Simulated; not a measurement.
A self-consistent single point of Rb₂MnF₄ (I4mm, 7 atoms in the cell) with the unnamed code.

Computed with PBEsol+U, default PAW files made with PBE (plane waves; the unnamed code).

```
CELL_PARAMETERS angstrom
     -2.11983     2.11983     6.92037
      2.11983    -2.11983     6.92037
      2.11983     2.11983    -6.92037
ATOMIC_POSITIONS crystal
  Rb 0.35730 0.35730 0.00000
  Rb 0.64631 0.64631 0.00000
  Mn 0.00000 0.00000 0.00000
  F  0.15275 0.15275 0.00000
  F  0.84725 0.84725 0.00000
  F  0.50000 0.00000 0.50000
  F  0.00000 0.50000 0.50000
```
Moments meant for the start (each program seeds them in its own way; μB, in the order of the atoms Rb Rb Mn F F F F): 0.0 0.0 4.0 0.0 0.0 0.0 0.0.

Reference input (self-consistent single point, DFT, PBEsol+U, plane waves, default PAW files made with PBE): basis.ecutwfc = 30.9 Ry; kpoints.mp_grid.grid = 5 5 5; hamiltonian.xc = pbesol; hamiltonian.pseudopotentials = {kind: paw} (the program's default PAW files); hamiltonian.hubbard.sites = [{species: Mn, l: d, u_eff: 3.9}] eV; magnetization.spin_polarized = true; scf.occupations.method = fermi_dirac; scf.occupations.width = 0.0037 Ry. This run's input differs from it in these lines:

Unnamed-code input:
```diff
@@ -17,3 +17,3 @@
 kpoints:
-  mp_grid: { grid: [5, 5, 5] }
+  mp_grid: { grid: [10, 10, 10] }
 hamiltonian:
```

The program printed (abridged):

```
SCF iter   1: F=—  HF=-13530.044326 eV  |F-HF|=—  |Δ(HF+E_count)|=         —  Δρ=3.24e-1 (↑1.61e-1 ↓3.24e-1)  dr2=2.76e2  dr2_m=1.17e1  M=1.388 μB ∫|m|=1.392 μB  β_m=0.30  ethr=3.10e-3  ⟨swp⟩=8.3  Hψ=36874  notcnv=0  defer=4
all-band conjugate gradients solve this SCF's bands
preconditioner: auto → Kerker (q_TF=auto, 2.423 Å⁻¹)
spin=Collinear: Kerker preconditioning applied to the charge; magnetization (m = ρ↑ − ρ↓) channel mixes plain (no charge-response kernel on spin).
   [... lines left out ...]
SCF iter  16: F=-13510.744148 eV  HF=-13510.744148 eV  |F-HF|=1.34e-8  |Δ(HF+E_count)|=   3.63e-9  Δρ=2.11e-6 (↑2.11e-6 ↓2.02e-6)  dr2=1.64e-8  dr2_m=7.87e-11  M=5.000 μB ∫|m|=5.005 μB  β_m=1.00  ethr=7.63e-11  ⟨swp⟩=1.7  Hψ=26408  notcnv=0
Mixer restart at iter 16: flushing history
SCF iter  17: F=-13510.744148 eV  HF=-13510.744148 eV  |F-HF|=3.84e-8  |Δ(HF+E_count)|=   3.44e-8  Δρ=3.71e-6 (↑3.71e-6 ↓3.52e-6)  dr2=4.12e-8  dr2_m=2.86e-10  M=5.000 μB ∫|m|=5.005 μB  ethr=2.68e-11  ⟨swp⟩=2.2  Hψ=25316  notcnv=0
SCF 1 converged in 17 iterations: F = -13510.744148 eV  dr2 = 4.12e-8
an eigenvalue changed by more than its tolerance at an iteration that met the thresholds in force, so the SCF went on 2 times, its first undamped step at …
Magnetization: 5.0000 μB (33.0000 up, 28.0000 down)
Absolute magnetization: 5.0055 μB (∫|ρ↑−ρ↓|, with the PAW one-centre terms)
Spin contamination: 0.0045 ħ² per cell (⟨S²⟩ above its minimum at these occupations)
Per-site moments (μB) at R_I (Å): [(0.0010358836940088866, 1.1678561918281498), (0.0009811564888330935, 1.1472284600369995), (4.217875192219242, 0.8720968810124998), (0.027964049270838676, 0.8720968810124998), (0.02800808834666675, 0.8720968810125), [...]
Free energy (F): -13510.744148 eV
Internal energy: -13510.744148 eV  (E = F + TS)
   [... lines left out ...]
Fermi energy:    6.823615 eV
   [... lines left out ...]
--- Stress (GPa, compression-positive) ---
        0.113930      -0.000000      -0.000000
       -0.000000       0.113930      -0.000000
       -0.000000       0.000000      -0.229103
  P = ⅓ Tr σ = -0.0004 GPa (-0.004 kbar)
  The stress holds the Pulay correction. Without it, at fixed plane waves, as pw.x and ABINIT print it: P = -0.4132 GPa
Occupation matrices written to occupation_matrices
```

The run converged in 17 iterations. 

The starting cell comes from a database of computed structures (which also holds hypothetical and non-ambient phases and stackings), without a prior relaxation at this level. Its lattice was rescaled by up to half a per cent. One atom was moved a little off its site on purpose. With one magnetic atom in the cell only a parallel order is possible. With U or open f shells several self-consistent states can exist. The unnamed code's pressure includes its estimate of the finite-basis (Pulay) stress.

These are the values that this program gave, and no reference: magnets with a U can end in a higher state.

Cost on one core of a shared machine: roughly 3 min.
